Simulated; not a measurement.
A 53-atom cell of W vacancy + Hf on the W site in bcc W, charge 0, off equilibrium (a step of a relaxation). Method: PBE, PAW (plane waves to 420 eV). 4×4×4 shifted k-points, no spin polarisation. The relaxation began from host sites. No random moves were made, so the site's symmetry is held. Other starts of this defect can end lower.

```
53
Lattice="9.553 0.000 0.000 0.000 9.553 0.000 0.000 0.000 9.553" Properties=species:S:1:pos:R:3 pbc="T T T"
Hf     1.520     1.520     1.520
W     -0.038    -0.038     3.215
W      1.590     1.590     4.772
W      0.002     0.002     6.403
W      1.592     1.592     7.963
W     -0.038     3.215    -0.038
W      1.590     4.772     1.590
W     -0.015     3.197     3.197
W      1.589     4.779     4.779
W      0.001     3.182     6.371
W      1.595     4.787     7.956
W      0.002     6.403     0.002
W      1.592     7.963     1.592
W      0.001     6.371     3.182
W      1.595     7.956     4.787
W      0.006     6.375     6.375
W      1.576     7.979     7.979
W      3.215    -0.038    -0.038
W      4.772     1.590     1.590
W      3.197    -0.015     3.197
W      4.779     1.589     4.779
W      3.182     0.001     6.371
W      4.787     1.595     7.956
W      3.197     3.197    -0.015
W      4.779     4.779     1.589
W      3.192     3.192     3.192
W      4.766     4.766     4.766
W      3.181     3.181     6.373
W      4.775     4.775     7.965
W      3.182     6.371     0.001
W      4.787     7.956     1.595
W      3.181     6.373     3.181
W      4.775     7.965     4.775
W      3.182     6.372     6.372
W      4.779     7.960     7.960
W      6.403     0.002     0.002
W      7.963     1.592     1.592
W      6.371     0.001     3.182
W      7.956     1.595     4.787
W      6.375     0.006     6.375
W      7.979     1.576     7.979
W      6.371     3.182     0.001
W      7.956     4.787     1.595
W      6.373     3.181     3.181
W      7.965     4.775     4.775
W      6.372     3.182     6.372
W      7.960     4.779     7.960
W      6.375     6.375     0.006
W      7.979     7.979     1.576
W      6.372     6.372     3.182
W      7.960     7.960     4.779
W      6.371     6.371     6.371
W      7.972     7.972     7.972
```

Which atoms (counted from 1) feel the largest forces, and how much energy is released by the end of this relaxation?


```
atom     Fx     Fy     Fz  size (eV/Å)
----  -----  -----  -----  -----------
Hf1   -0.15  -0.15  -0.15         0.26
W26    0.11   0.11   0.11         0.19
W27    0.11   0.11   0.11         0.19
```
Relaxation lowers the energy by 0.015 eV.
